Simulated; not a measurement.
# CH4 on Cu(111)

Substrate model: Cu(111), 3x3 cell, 3 layers, lowest layer fixed; cell 7.6 x 7.6 Å at 60°; about 4 Å thick over the host's atoms, 9 atoms held. Method: PBE-D3(BJ) (plane waves to 420 eV, PAW). k mesh 4 x 4 x 1. The slab states were run without spin polarisation. No Hubbard U. Slab thickness, cell and mesh are as stated and are not converged limits. Barriers come from a climbing-image nudged elastic band between relaxed ends, or a saddle search from its top (force threshold 0.05 eV/Å), without zero-point or thermal terms. A partial Hessian shows a single imaginary mode at each top, within the atoms moved. The ends were relaxed from one prepared geometry each.

| step | adsorption (eV) | barrier (eV) | reaction energy (eV) | product desorption (eV) | outcome |
|---|---|---|---|---|---|
| CH4 dissociates at its C-H bond, C on Cu and H on Cu (ending with Cu(0)-H(a1), Cu(6)-H(a1), Cu(12)-C(a0), Cu(15)-C(a0), Cu(15)-H(a1), Cu(21)-C(a0)) | - | 1.45 | 0.68 | - | single barrier |
| the adsorbed fragment of CH4 loses a further H (ending with Cu(0)-H(a2), Cu(3)-H(a2), Cu(21)-H(a2)), starting from the product of an earlier step (CH4 dissociates at its C-H bond, C on Cu and H on Cu (to a Cu site 2.5 Å from the first)) | - | - | 0.87 | - | the path is no single step: it dips on the way, to -0.06 eV against the start (images of the band, not relaxed states; only the highest image climbs, so other tops are lower bounds), and its highest point lies 1.27 eV over the start, 1.32 eV over the lowest state before it and 0.39 eV over the lowest state after it; reaction energy between the relaxed ends +0.87 eV (the top comes from a saddle search, the energies along the path from an unfinished band) |
| the adsorbed fragment of CH4 loses a further H (ending with Cu(9)-H(a3), Cu(18)-H(a3), Cu(24)-C(a0), Cu(12)-H(a3)), starting from the product of an earlier step (CH4 dissociates at its C-H bond, C on Cu and H on Cu (to a Cu site 2.5 Å from the first)) | - | - | 0.82 | - | the path is no single step: it dips on the way, to +0.83 eV against the start (images of the band, not relaxed states; only the highest image climbs, so other tops are lower bounds), and its highest image lies 1.02 eV over the start; the C-H bond is already broken there (C-H 3.0 Å), so this top belongs to the fragments' motion on the surface, while the top of the C-H scission itself falls between images and was not found, which makes 1.02 eV only a lower bound for the whole path; reaction energy between the relaxed ends +0.82 eV |

A negative sign marks an exothermic change. Adsorption energies are against the free molecule and the surface state that the step starts from.
